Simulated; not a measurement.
A structure of (Ta,W)N alloy cell Ta5W3N8 (rock salt start) off equilibrium:

```
CELL_PARAMETERS angstrom
     -0.00088     4.40465     4.40465
      4.40465    -0.00088     4.40465
      4.40465     4.40465    -0.00088
ATOMIC_POSITIONS crystal
  Ta 0.00000 0.00000 0.00000
  W  0.00000 0.00000 0.50000
  W  0.00000 0.50000 0.00000
  Ta 0.00000 0.50000 0.50000
  W  0.50000 0.00000 0.00000
  Ta 0.50000 0.00000 0.50000
  Ta 0.50000 0.50000 0.00000
  Ta 0.50000 0.50000 0.50000
  N  0.25483 0.25483 0.25483
  N  0.25000 0.25000 0.74020
  N  0.25000 0.74020 0.25000
  N  0.25980 0.75000 0.75000
  N  0.74020 0.25000 0.25000
  N  0.75000 0.25980 0.75000
  N  0.75000 0.75000 0.25980
  N  0.74517 0.74517 0.74517
```

Calculation: PBE (plane waves to 420 eV, PAW). Scalar-relativistic, without spin–orbit coupling; the runs are not spin-polarised. Its k-point mesh 5×5×5, Fermi–Dirac width 0.05 eV.

Task: What forces act on the atoms (eV/Å, in the order given), and what is the pressure?

Result: 
```csv
atom,Fx,Fy,Fz
Ta1,0.000,0.000,0.000
W2,0.000,0.000,0.000
W3,0.000,0.000,0.000
Ta4,0.000,0.000,0.000
W5,0.000,0.000,0.000
Ta6,0.000,0.000,0.000
Ta7,0.000,0.000,0.000
Ta8,0.000,0.000,0.000
N9,-0.556,-0.556,-0.556
N10,0.593,0.593,0.000
N11,0.593,0.000,0.593
N12,0.000,-0.593,-0.593
N13,0.000,0.593,0.593
N14,-0.593,0.000,-0.593
N15,-0.593,-0.593,0.000
N16,0.556,0.556,0.556
```

Pressure: -1.65 GPa.
